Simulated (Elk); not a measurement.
```yaml
crystal:
  lattice:
    - [0.00000, 2.03107, 2.03107]
    - [2.03107, 0.00000, 2.03107]
    - [2.03107, 2.03107, 0.00000]
  atoms:
    - { symbol: Al, position: [0.00000, 0.00000, 0.00000] }
```

Level of theory: PBEsol, all-electron FP-LAPW, Elk's shipped species files, APW+lo basis with extra local orbitals in Elk.

The set-up and first iterations of an Elk log for Al (Fm-3m, 1 atom in the cell):

```
│ Elk code version 10.2.4 │

All units are atomic (Hartree, Bohr, etc.)

│ Ground-state run starting from atomic densities │

Lattice vectors :
   0.000000000       3.838175489       3.838175489
   3.838175489       0.000000000       3.838175489
   3.838175489       3.838175489       0.000000000

Unit cell volume      :    113.0848637
Brillouin zone volume :    2.193487311

Muffin-tin inner radius fraction :   0.1000000000E-01

Nuclei treated as point charges

Species :    1 (Al)
 parameters loaded from : Al.in
 name : aluminium
 nuclear charge    :   -13.00000000
 electronic charge :    13.00000000
 atomic mass :    49184.33492
 muffin-tin radius :    2.200000000
 number of radial points in muffin-tin :    397
 atomic positions (lattice), magnetic fields (Cartesian) :
   1 :   0.00000000  0.00000000  0.00000000    0.00000000  0.00000000  0.00000000

Total number of atoms per unit cell :    1

Spin treatment :
 spin-unpolarised

   [... lines left out ...]
 using average radius
Maximum |G+k| for APW functions       :    3.636363636
Maximum (1/2)|G+k|²                   :    6.611570248
Maximum |G| for potential and density :    16.00000000
 potential will be trimmed for |G| > 2 gkmax
Constant for pseudocharge density :    9
Radial integration step length :    4

G-vector grid sizes :     28    28    28
Number of G-vectors :     7799

Maximum angular momentum used for
 APW functions                      :    8
 outer part of muffin-tin           :    6
 inner part of muffin-tin           :    2

Total nuclear charge    :   -13.00000000
Total core charge       :    4.000000000
Total valence charge    :    9.000000000
Total excess charge     :    0.000000000
Total electronic charge :    13.00000000

Effective Wigner radius, rₛ :    1.275824210

Number of empty states         :    4
Total number of valence states :    9
Total number of core states    :    4

Conduction state local-orbitals added automatically
Total number of local-orbitals :   68

Exchange-correlation functional :     22     0     0
 PBEsol, Phys. Rev. Lett. 100, 136406 (2008)
 gradient requirement :    1
 generalised gradient approximation (GGA)

Smearing type :    3
 Fermi-Dirac
Smearing width :   0.3674930000E-02
Effective electronic temperature (K) :    1160.451112

Mixing type :    3
 Broyden mixing, J. Phys. A: Math. Gen. 17, L317 (1984)

Kohn-Sham potential initialised from atomic data
│ Self-consistent loop started │
│ Loop number : 1 │
 total energy                :     -242.604762716
│ Loop number : 2 │
 total energy                :     -242.604317461
RMS change in Kohn-Sham potential (target) :   0.7141506656     (  0.3700000000E-15)
Absolute change in total energy (target)   :   0.4452550146E-03 (  0.3700000000E-13)
│ Loop number : 3 │
 total energy                :     -242.521942611
RMS change in Kohn-Sham potential (target) :   0.3645080777     (  0.3700000000E-15)
Absolute change in total energy (target)   :   0.8248616411E-01 (  0.3700000000E-13)
│ Loop number : 4 │
 total energy                :     -242.437843025
RMS change in Kohn-Sham potential (target) :   0.1266922824     (  0.3700000000E-15)
Absolute change in total energy (target)   :   0.1047211268     (  0.3700000000E-13)
│ Loop number : 5 │
 total energy                :     -242.393493045
RMS change in Kohn-Sham potential (target) :   0.3353344217E-01 (  0.3700000000E-15)
Absolute change in total energy (target)   :   0.7053026129E-01 (  0.3700000000E-13)
│ Loop number : 6 │
 total energy                :     -242.376428622
RMS change in Kohn-Sham potential (target) :   0.7190146603E-02 (  0.3700000000E-15)
Absolute change in total energy (target)   :   0.3469698859E-01 (  0.3700000000E-13)
│ Loop number : 7 │
 total energy                :     -242.370325139
RMS change in Kohn-Sham potential (target) :   0.7540361919E-03 (  0.3700000000E-15)
   [... lines left out ...]
```

Task: Will this run converge, and how will it end?

Result: The run stopped at its limit of 200 iterations, formally unconverged. The total energy had long settled at -242.368054774 Ha, with only its last digit fluctuating, but the targets (3.7e-16 Ha for the potential, 3.7e-14 Ha for the energy) lie far below the run's numerical noise and could not be met. The log goes on:

```
Absolute change in total energy (target)   :   0.1245012982E-08 (  0.3700000000E-13)
│ Loop number : 134 │
 total energy                :     -242.368054774
   [... lines left out ...]
RMS change in Kohn-Sham potential (target) :   0.1113276240E-08 (  0.3700000000E-15)
Absolute change in total energy (target)   :   0.1162277385E-08 (  0.3700000000E-13)
│ Loop number : 198 │
 total energy                :     -242.368054774
RMS change in Kohn-Sham potential (target) :   0.6550061457E-09 (  0.3700000000E-15)
Absolute change in total energy (target)   :   0.1560579221E-08 (  0.3700000000E-13)
│ Loop number : 199 │
 total energy                :     -242.368054772
RMS change in Kohn-Sham potential (target) :   0.1062599666E-08 (  0.3700000000E-15)
Absolute change in total energy (target)   :   0.1239243375E-08 (  0.3700000000E-13)
│ Loop number : 200 │
Reached self-consistent loops maximum

Energies :
 Fermi                       :     0.266596298422
 total energy                :     -242.368054774

Density of states at Fermi energy :    9.580445392
 (states/Hartree/unit cell)

Estimated indirect band gap :   0.1629271278E-01
 from k-point     27 to k-point     23
Estimated direct band gap   :   0.3684215981E-01
 at k-point     29

Charges :
 core                        :    4.000000000
 valence                     :    9.000000000
 interstitial                :    1.804332923
 muffin-tins (core leakage)
  species :    1 (Al)
   atom    1                 :    11.19566708     (  0.4746349718E-03)
 total in muffin-tins        :    11.19566708
 total calculated charge     :    12.99066011
 total charge                :    13.00000000
 error                       :   0.9339886288E-02

│ Self-consistent loop stopped │
```

Al is a metal: the "estimated band gaps" in the log are only spacings between levels on the finite k-mesh, not real gaps.

The starting cell has typed, rounded lattice constants, without a prior relaxation at this level. Its lattice was rescaled by up to half a per cent. Values depend on the basis (sphere radii, cutoffs, local orbitals), which need not be converged.

The run was DFT, PBEsol, all-electron FP-LAPW, Elk's shipped species files, APW+lo basis with extra local orbitals. Main settings of its input:

```
key              value
-------  -------------
xctype              22
rgkmax               8
stype                3
swidth   0.00367493 Ha
ngridk           8 8 8
gmaxvr       16 1/bohr
nxlo                 2
lorbcnd           true
lmaxi                2
epspot      3.7e-16 Ha
epsengy     3.7e-14 Ha
```
